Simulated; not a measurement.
Electronic density of states of amorphous Ge₂₄N₃₂, density 4.95 g/cm³, on a 2×2×2 Γ-centred mesh with a Gaussian width of 0.1 eV; energies count from the Fermi level, whose place inside the gap is arbitrary. Cell and mesh are small, so fine structure isn't converged. Level of theory: PBE, scalar-relativistic without spin-orbit coupling (plane waves to 420 eV, PAW). Sampling: a 2×2×2 Γ-centred mesh; Fermi-Dirac width 0.02 eV; no spin polarisation.

Preparation: random packing, a CHGNet melt and quench, and a DFT relaxation. N atoms were pushed apart under 1.9 Å during the dynamics, to hinder bonds among them. The hot cell started wider than the set density and was brought back towards it in steps. It is the lowest in DFT energy of 2 quenches. It is a model cell: composition and starting density were chosen by hand, and all elements were melted together. No dispersion term was used. Its density started from a set value of 4.56 and ended at 4.95 g/cm³. Cooling (nominally 69 K/ps over its main leg) ran many orders faster than in experiment, which tends to leave more defects and strain. Values belong to this one cell and scatter from quench to quench. The volume was free in the relaxation, at fixed shape. Stress components on the final sampling reach 5.0 GPa. On a 2×2×2 Γ-centred mesh force components of up to 0.25 eV/Å stay, since the relaxation ran on the zone centre alone.

(E - EF (eV), states/(eV atom)): (-12.00, 0.00); (-11.90, 0.00); (-11.80, 0.00); (-11.70, 0.00); (-11.60, 0.00); (-11.50, 0.00); (-11.40, 0.00); (-11.30, 0.00); (-11.20, 0.00); (-11.10, 0.00); (-11.00, 0.00); (-10.90, 0.01); (-10.80, 0.06); (-10.70, 0.14); (-10.60, 0.19); (-10.50, 0.22); (-10.40, 0.22); (-10.30, 0.18); (-10.20, 0.22); (-10.10, 0.30); (-10.00, 0.27); (-9.90, 0.20); (-9.80, 0.20); (-9.70, 0.23); (-9.60, 0.19); (-9.50, 0.22); (-9.40, 0.20); (-9.30, 0.20); (-9.20, 0.20); (-9.10, 0.21); (-9.00, 0.28); (-8.90, 0.29); (-8.80, 0.23); (-8.70, 0.21); (-8.60, 0.19); (-8.50, 0.21); (-8.40, 0.27); (-8.30, 0.23); (-8.20, 0.20); (-8.10, 0.16); (-8.00, 0.14); (-7.90, 0.19); (-7.80, 0.24); (-7.70, 0.23); (-7.60, 0.19); (-7.50, 0.20); (-7.40, 0.26); (-7.30, 0.23); (-7.20, 0.18); (-7.10, 0.25); (-7.00, 0.30); (-6.90, 0.35); (-6.80, 0.40); (-6.70, 0.35); (-6.60, 0.30); (-6.50, 0.31); (-6.40, 0.40); (-6.30, 0.40); (-6.20, 0.37); (-6.10, 0.41); (-6.00, 0.40); (-5.90, 0.39); (-5.80, 0.40); (-5.70, 0.40); (-5.60, 0.41); (-5.50, 0.42); (-5.40, 0.36); (-5.30, 0.42); (-5.20, 0.47); (-5.10, 0.45); (-5.00, 0.47); (-4.90, 0.52); (-4.80, 0.56); (-4.70, 0.49); (-4.60, 0.47); (-4.50, 0.47); (-4.40, 0.43); (-4.30, 0.42); (-4.20, 0.50); (-4.10, 0.44); (-4.00, 0.33); (-3.90, 0.37); (-3.80, 0.45); (-3.70, 0.42); (-3.60, 0.45); (-3.50, 0.42); (-3.40, 0.34); (-3.30, 0.34); (-3.20, 0.39); (-3.10, 0.42); (-3.00, 0.42); (-2.90, 0.42); (-2.80, 0.44); (-2.70, 0.48); (-2.60, 0.44); (-2.50, 0.41); (-2.40, 0.43); (-2.30, 0.51); (-2.20, 0.51); (-2.10, 0.54); (-2.00, 0.63); (-1.90, 0.60); (-1.80, 0.46); (-1.70, 0.35); (-1.60, 0.40); (-1.50, 0.45); (-1.40, 0.36); (-1.30, 0.25); (-1.20, 0.17); (-1.10, 0.19); (-1.00, 0.20); (-0.90, 0.09); (-0.80, 0.08); (-0.70, 0.21); (-0.60, 0.28); (-0.50, 0.16); (-0.40, 0.14); (-0.30, 0.14); (-0.20, 0.06); (-0.10, 0.01); (0.00, 0.00); (0.10, 0.01); (0.20, 0.02); (0.30, 0.02); (0.40, 0.02); (0.50, 0.02); (0.60, 0.02); (0.70, 0.04); (0.80, 0.04); (0.90, 0.04); (1.00, 0.06); (1.10, 0.10); (1.20, 0.09); (1.30, 0.12); (1.40, 0.13); (1.50, 0.11); (1.60, 0.15); (1.70, 0.21); (1.80, 0.26); (1.90, 0.21); (2.00, 0.21); (2.10, 0.30); (2.20, 0.32); (2.30, 0.31); (2.40, 0.33); (2.50, 0.29); (2.60, 0.31); (2.70, 0.31); (2.80, 0.26); (2.90, 0.33); (3.00, 0.35); (3.10, 0.34); (3.20, 0.36); (3.30, 0.41); (3.40, 0.38); (3.50, 0.38); (3.60, 0.36); (3.70, 0.42); (3.80, 0.44); (3.90, 0.40); (4.00, 0.38); (4.10, 0.42); (4.20, 0.41); (4.30, 0.44); (4.40, 0.43); (4.50, 0.41); (4.60, 0.42); (4.70, 0.45); (4.80, 0.40); (4.90, 0.33); (5.00, 0.38); (5.10, 0.45)

The gap on this mesh is 0.45 eV; the broadening fills part of it in the curve.
